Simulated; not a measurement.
**AlPO4: pressure series**

Consider AlPO4 (space group I-4, No. 82; a = 5.0344 Å, c = 7.4076 Å).

Cell and atoms are relaxed at each pressure.

Levels (PAW): PBEsol (420 eV, without spin-orbit coupling); HSE06 (420 eV, no SOC).

Band gaps by level, all at the geometries relaxed with PBEsol:

```json
[
 {"case": "base", "PBEsol": "5.76 eV", "HSE06": "7.56 eV"},
 {"case": "pressure −2 GPa", "PBEsol": "5.44 eV", "HSE06": "7.12 eV"},
 {"case": "pressure −1 GPa", "PBEsol": "5.61 eV", "HSE06": "7.35 eV"},
 {"case": "pressure 0.3 GPa", "PBEsol": "5.80 eV", "HSE06": "7.62 eV"},
 {"case": "pressure 0.7 GPa", "PBEsol": "5.86 eV", "HSE06": "7.69 eV"},
 {"case": "pressure 1.5 GPa", "PBEsol": "5.96 eV", "HSE06": "7.84 eV"},
 {"case": "pressure 3 GPa", "PBEsol": "6.10 eV", "HSE06": "8.03 eV"},
 {"case": "pressure 7.5 GPa", "PBEsol": "6.16 eV", "HSE06": "8.19 eV"}
]
```

Single points use the geometry relaxed with PBEsol. The hybrid gap comes from the SCF mesh plus the semilocal run's edge points and a few special points and is an upper bound. Load acts through the strain it causes; cell and atoms are relaxed under it. Stability against distortions was not tested. No other phases were tried under pressure.
